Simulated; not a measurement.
## A computed series for Ba: response to strain

Take Ba in the bcc (W type) structure (space group Im-3m, No. 229; a = 5.024 Å; relaxed with 0.1 eV smearing) as the base. Axes: x, y, z lie along the cube axes.

Strains are applied to the cell and any free atomic positions relax.

The values are results of PBE, spin-orbit coupling left out, not measurements.

Notes on the quantities. energy relative to the base: free energy F.

```csv
change,energy relative to the base,shortest interatomic distance
base,0 meV/atom,4.351 Å
tensor shear ε_xy = +1.14 %,+1.0 meV/atom,4.318 Å
tensor shear ε_xy = +0.29 %,+0.1 meV/atom,4.343 Å
tensor shear ε_xy = +1.43 %,+1.6 meV/atom,(withheld)
tensor shear ε_xy = +0.86 %,+0.6 meV/atom,4.326 Å
tensor shear ε_xy = +0.57 %,+0.3 meV/atom,(withheld)
tensor shear ε_xy = +1.71 %,(withheld),4.302 Å
tensor shear ε_xy = +2.00 %,(withheld),4.293 Å
```

Q: What belongs in the blanks?

A: 
- tensor shear ε_xy = +1.43 %, shortest interatomic distance: 4.310 Å
- tensor shear ε_xy = +0.57 %, shortest interatomic distance: 4.335 Å
- tensor shear ε_xy = +1.71 %, energy relative to the base: +2.4 meV/atom
- tensor shear ε_xy = +2.00 %, energy relative to the base: +3.2 meV/atom

Whether these cells are dynamically stable was not tested.
